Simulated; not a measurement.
Troubleshooting the program: a failed run on K3Zn2Cl7 (P1, 12 atoms in the cell). The aim is a self-consistent single point with DFT, PBE, plane waves, default PAW files.

Input:

Input:
```yaml
crystal:
  lattice:
    - [-2.422057, 2.422057, 12.656801]
    - [2.422057, -2.422057, 12.656801]
    - [2.422057, 2.422057, -12.656801]
  atoms:
    - { symbol: K, position: [0.497075, 0.503710, 0.001897] }
    - { symbol: K, position: [0.313165, 0.308832, -0.007475] }
    - { symbol: K, position: [0.682793, 0.692256, 0.004664] }
    - { symbol: Zn, position: [0.098771, 0.095285, 0.000835] }
    - { symbol: Zn, position: [0.901784, 0.898983, -0.005011] }
    - { symbol: Cl, position: [-0.004378, 0.005917, 0.002181] }
    - { symbol: Cl, position: [0.592825, 0.091438, 0.493038] }
    - { symbol: Cl, position: [0.094794, 0.589718, 0.493746] }
    - { symbol: Cl, position: [0.414933, 0.901782, 0.507192] }
    - { symbol: Cl, position: [0.911044, 0.400722, 0.503321] }
    - { symbol: Cl, position: [0.192798, 0.203538, 0.007940] }
    - { symbol: Cl, position: [0.804396, 0.807818, -0.002328] }
basis:
  ecutwfc: 65.0
kpoints:
  mp_grid: { grid: [3, 3, 4], shift: [0.5, 0.5, 0.5] }
hamiltonian:
  xc: pbe
  pseudopotentials: { kind: paw }
scf:
  occupations: { method: cold, width: 0.05 }
output:
  forces: true
  eigenvalues: true
  stress: true
```

Output (repeated stretches shortened):

```
SCF iter   1: F=—  HF=-18244.097818 eV  |F-HF|=—  |Δ(HF+E_count)|=         —  Δρ=8.88e-1  dr2=1.99e3  ethr=1.77e-3  ⟨swp⟩=10.5  Hψ=5677  notcnv=0
all-band conjugate gradients solve this SCF's bands
preconditioner: auto → LDOS
SCF iter   2: F=—  HF=-17804.659000 eV  |F-HF|=—  |Δ(HF+E_count)|=    4.39e2  S|Δr|=    0.00e0  Δρ=3.29e-1  dr2=5.08e2  ethr=1.77e-3  ⟨swp⟩=11.6  Hψ=11374  notcnv=0  defer=90
   [... lines left out ...]
SCF iter  14: F=—  HF=-17533.931892 eV  |F-HF|=—  |Δ(HF+E_count)|=   1.24e-5  S|Δr|=    0.00e0  Δρ=4.15e-5  dr2=9.71e-6  ethr=3.34e-8  ⟨swp⟩=1.4  Hψ=1303  notcnv=0  defer=82
SCF iter  15: F=—  HF=-17533.931891 eV  |F-HF|=—  |Δ(HF+E_count)|=   8.75e-7  S|Δr|=    0.00e0  Δρ=1.82e-5  dr2=1.84e-6  ethr=9.71e-9  ⟨swp⟩=1.0  Hψ=1038  notcnv=0  defer=82
SCF iter  16: F=-17533.931891 eV  HF=-17533.931891 eV  |F-HF|=3.26e-8  |Δ(HF+E_count)|=   2.34e-7  S|Δr|=    0.00e0  Δρ=2.35e-6  dr2=4.31e-8  ethr=1.00e-10  ⟨swp⟩=12.7  Hψ=5068  notcnv=0
Error: refused after 16 iterations: one_centre_occupation = 4.25e0 (threshold 2.00e0); read on the Zn atom at site 4 (counted from 0), in its partial waves of l = 0. The loop had accepted its state. The figure is how many electrons the atom's PAW partial-wave expansion lays in one spin orbital inside its sphere. Of a state that the partial waves describe, at an atom whose sphere does not reach far into another's, it is at most what a level can hold: about one, and more with the corrected tetrahedra; the threshold leaves room over one. Most likely the run has filled a ghost state, a level that the dataset's projectors bind and the atom lacks (a dataset that is sound under one [...]
```

What caused this, and what should be changed?

The fault is a basis or grid far too coarse for these potentials. Far below the cutoff that the potentials were made for, the basis cannot represent the orbitals near the nuclei, and energies, forces and above all the stress go wrong. To fix it, restore the cutoff that the potentials need and check convergence. The run ended without a result after 16 iterations.

The sound input it was made from differs as follows (other fixes are possible). Only the cutoff matters here: the smearing width is 0.05 eV in both, merely written with its unit in the second:
```diff
-basis:
-  ecutwfc: 65.0
-  occupations: { method: cold, width: 0.05 }
+  occupations: { method: cold, width: 0.05 eV }
```

With that input, the run converged in 7 iterations: free energy E − TS (on the zero of these files) -18825.9074 eV; top of the valence band (on the code's own zero) 2.77 eV; gap on the k-point mesh 2.50 eV; pressure 2.22 GPa; largest force (vector length) 0.347 eV/Å (DFT, PBE, plane waves, default PAW files).

On the sound input: the starting cell was generated: these elements placed on a structure prototype, without a prior relaxation; it need not be a known phase or ordering of this composition. Its atoms were displaced at random from the sites of space group no. 139. The program's pressure includes its estimate of the finite-basis (Pulay) stress. The shifted mesh does not hold Γ, so a gap read on it misses any band edge there.
